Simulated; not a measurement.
Given:

```xyz
3
Lattice="0.0000 3.1835 3.1835 3.1835 0.0000 3.1835 3.1835 3.1835 0.0000" Properties=species:S:1:pos:R:3 pbc="T T T"
Ge     0.0000     0.0000     0.0000
Mg     1.5918     1.5918     1.5918
Mg     4.7753     4.7753     4.7753
```

No spin polarisation.

Electron doping at 2.0×10^21 cm⁻³ (0.129 per cell), with a uniform compensating background at fixed cell and a 300 K Fermi–Dirac width.

Level of theory: r2SCAN, spin-orbit coupling left out. Γ-centred 16×16×16 mesh, Fermi–Dirac width 0.0259 eV.

Task: Predict the gap between the host's bands.

Result: 0.42 eV.

Task: Estimate the Fermi level relative to the doped band's edge (positive inside the band; to 0.05 eV).

Result: +0.65 eV.

Task: Estimate the gap character.

Result: Indirect, Γ → X.

Carriers are added with a uniform compensating background; total energy and stress of such cells depend on the potential's zero and are not compared; many-body gap narrowing is missing at this level. No phonon test of stability was made. The cell was made from Mg$_{2}$Ge in the anti-fluorite structure (space group Fm-3m, No. 225) by this change: electrons 2.0×10^21 cm⁻³.
